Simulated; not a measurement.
For CdIn2O4 (Fd-3m, No. 227, 14 atoms in the cell; start mp-19803), LDA (plane waves, PAW) gives:

- equilibrium lattice constant a: 9.092 Å
- formation enthalpy: -1.715 eV/atom

**Question.** What does r²SCAN (plane waves, PAW) give for the same quantities?

**Answer.** 
- lattice constant a: 9.201 Å (goes up by 1.2 %)
- formation enthalpy: -1.698 eV/atom (moves by +0.017 eV/atom)

Changes are worked out from the printed values.

Unless a cell is named, each level is at its own relaxed cell (LDA 13.42, r²SCAN 13.91 Å³/atom).

Levels without +SOC leave out spin–orbit coupling, which shifts energies and cells of such heavy elements.

Caveats: the relaxation could not lower the start's symmetry, so the cell can be a saddle point above a distorted one (LDA, r²SCAN). The program's density-functional and Hartree–Fock values are scalar-relativistic unless marked +SOC, with PAW data made under PBE.

A start named mp-… is a Materials Project structure, which need not be a measured phase.
